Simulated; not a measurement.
# Response to strain in Na3Sb

Take Na$_{3}$Sb (space group P6_3/mmc, No. 194; a = 5.3122 Å, c = 9.4529 Å) as the base. Axes: x lies along a and z along c of the hexagonal cell.

Strains are applied to the cell and any free atomic positions relax.

Calculations: PBEsol/PAW, scalar-relativistic without spin-orbit coupling.

Notes on the quantities. energy relative to the base: free energy F.

| uniaxial strain ε_zz (%) | energy relative to the base (meV/atom) |
|---|---|
| -3 | 4.2 |
| -2.25 | 2.3 |
| -1.5 | ? |
| -0.75 | 0.2 |
| 0 | 0.0 |

Question: Fit ΔE = Aε² + Bε³ (ε in %) to the rows shown and predict the withheld row.

Answer: Least squares on the printed values gives A = 0.406 and B = -0.020 meV/atom (largest residual 0.0 meV/atom); this predicts 1.0 meV/atom, and the run gives 1.0 meV/atom, in agreement.

Stability against distortions was not tested.
